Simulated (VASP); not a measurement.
# ZnSe: transverse stress against strain

ZnSe (zinc blende, F-43m, 21.630 Å³/atom and stress up to 0.15 GPa in the relaxed cell, cube axes along x, y and z) under an equal strain ε along x and y, with z held. LDA in VASP (plane waves, PAW), 480 eV, 10×10×10 Γ-centred mesh, Gaussian smearing 0.05 eV; ions are relaxed, or left where forces stay under 0.02 eV/Å, within the symmetry of each cell. Against the start cell, which lies near the measured one, the relaxed cell differs by -5.1 % in volume; the values below rest on it. Stress is positive for a compressed cell.

Here s stands for strain and y for stress zz.

```csv
strain (%),stress zz (GPa)
-3.00,?
-1.50,2.09
-1.00,1.40
-0.50,0.76
0.00,0.15
0.50,-0.43
1.00,-0.97
1.50,-1.49
```

### Question
Using a straight line, estimate the missing y at s = -3.00 from the other rows, showing the fit.

### Answer
Means: s 0, y 0.216. About the means, the sum of products is -8.3350 and the sum of squares of s is 7.0000; the slope is their ratio. Least squares gives y = 0.216 - 1.1907·s. Residuals (row less fit): 0.088, -0.007, -0.051, -0.066, -0.051, 0.005, 0.080; standard error 0.069 (degrees of freedom: 5). The slope gives the elastic constant 2C12 = 119 ± 3 GPa (± standard error of the fit, which holds the terms cut off). At the withheld row, y = 0.216 - 1.1907 × (-3.0) = 3.788 GPa. The calculation gives 4.39 GPa, 0.602 GPa above the prediction (10.2 % of the range of y in the table). The row lies outside the fitted rows, so this is an extrapolation. From the scatter of the fitted rows alone, a prediction at this place has a standard error of 0.107 GPa, so the miss is 5.6 times that.

A polynomial of degree 2 through the 12 other runs of the series gives 4.35 there, so most of the miss is curvature that the fit leaves out. Rows are the converged runs of the series near zero and its far end, less any whose ions stayed unrelaxed beside relaxed ones; series whose fitted rows scatter by over a few per cent of the range, as at a crossing or softening among them, aren't shown in this form. Most that stay on the fit to the last digits aren't either.
